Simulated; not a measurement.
Worked sum: formation energy of Au_Pb in Pb (fcc, Fm-3m)

Consider the formation energy of Au_Pb in Pb (fcc, Fm-3m). Reaction: 107 Pb (fcc) + Au (fcc) → cell A.

A: a supercell of 108 sites of Pb (fcc, Fm-3m) with Au on a Pb site (12 Pb at 3.39 Å); spin state with PBE: run without spin.

Setting: static, neutral cells (PAW) whose structures rest at the PBE+D3(BJ) level. The program runs with its default PAW set. Larger cells are relaxed from a start prepared with the learned potential CHGNet, on a coarser mesh till forces fall under 0.03 eV/Å, which some starts already meet. Space groups of crystals are read within 0.01 Å. The runs are scalar-relativistic, without spin-orbit coupling. Mesh and cell size may move defect energies by 0.1 eV or more. Cell A has symmetry Pm-3m within 0.02 Å and got no random move, so less symmetric positions, which may lie lower, weren't tried.

Total energies of the cells in eV, at zero smearing width. They compare only within one column; the weights balance every element.

```json
[
 {"cell": "A: Pb:Au_Pb", "atoms": "108", "weight": "+1", "PBE+D3(BJ)": "-1287178.88632"},
 {"cell": "Pb (fcc)", "atoms": "108", "weight": "−107/108", "PBE+D3(BJ)": "-1285936.16766"},
 {"cell": "Au (fcc)", "atoms": "1", "weight": "−1", "PBE+D3(BJ)": "-13149.97201"}
]
```

PBE+D3(BJ): (-1287178.88632) − 107/108 × (-1285936.16766) − (-13149.97201) = 0.437 eV.

What follows from the PBE+D3(BJ) value: With the reservoirs of the reaction as written, and without entropy terms or charged states, the share of sites that hold the defect in equilibrium is exp(−0.44 eV/k_BT) = 6.1×10^-3 at 1000 K. This is a formal figure only, since lead melts far below that temperature; in the solid's own range the same formula gives a smaller share.
